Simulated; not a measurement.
## Rb with two functionals, Ca on a Rb site

The reference is a 12-atom supercell of Rb in the bcc (W type) structure (space group Im-3m, No. 229; a = 5.6710 Å) at its relaxed geometry.

(Cell as relaxed with PBE.)

Levels (PAW): PBE (420 eV, no SOC); r2SCAN (500 eV, without spin-orbit coupling).

Each level relaxes its own structure.

The change: a neutral Ca on a Rb site, atoms relaxed at fixed cell, starting from a slightly rattled geometry.

| quantity | PBE | r2SCAN |
|---|---|---|
| pressure | -0.2 GPa | ? |
| largest displacement of a host atom from its site in the perfect cell | 0.23 Å | ? |

Question: Given the PBE results, estimate those of r2SCAN.

Answer: 
- pressure, r2SCAN: -0.2 GPa
- largest displacement of a host atom from its site in the perfect cell, r2SCAN: 0.24 Å

The two agree on the pressure. Neither level is exact; r2SCAN is the comparison here, not a measurement.

The cell is small, so the values are those of an ordered compound at a high defect concentration; dilute-limit values will differ. All final runs are without spin polarisation. An odd electron count without spin: Rb11Ca.
